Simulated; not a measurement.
Take SiC in the zinc blende structure (space group F-43m, No. 216; a = 4.380 Å) as the base. Axes: x, y, z lie along the cube axes.

Level of theory: PBE, PAW, cutoff 420 eV, no spin-orbit coupling.

Strains are applied to the cell and any free atomic positions relax; under biaxial strain the out-of-plane vector relaxes too.

One change was made to it. Results:

| quantity | base | after |
|---|---|---|
| valence-band top at Γ (three highest levels, from the VBM) | 0.00, 0.00, 0.00 eV | 0.00, -0.06, -0.06 eV |
| band gap | 1.37 eV | 1.29 eV |
| shortest interatomic distance | 1.896 Å | 1.901 Å |

Task: What was done to the base?
A. biaxial strain −1.00 %, plane normal [001], relaxed out of plane
B. biaxial strain +0.50 %, plane normal [001], relaxed out of plane
C. biaxial strain −0.50 %, plane normal [001], relaxed out of plane
D. biaxial strain +2.00 %, plane normal [001], relaxed out of plane

Result: B, biaxial strain +0.50 %, plane normal [001], relaxed out of plane. For comparison, the valence-band top at Γ in the other runs: biaxial strain +2.00 %, plane normal [001], relaxed out of plane gives 0.00, -0.21, -0.21 eV; biaxial strain −0.50 %, plane normal [001], relaxed out of plane gives 0.00, 0.00, -0.06 eV; biaxial strain −1.00 %, plane normal [001], relaxed out of plane gives 0.00, 0.00, -0.12 eV.

Gaps are read on the SCF mesh and a high-symmetry path. Whether these cells are dynamically stable was not tested.
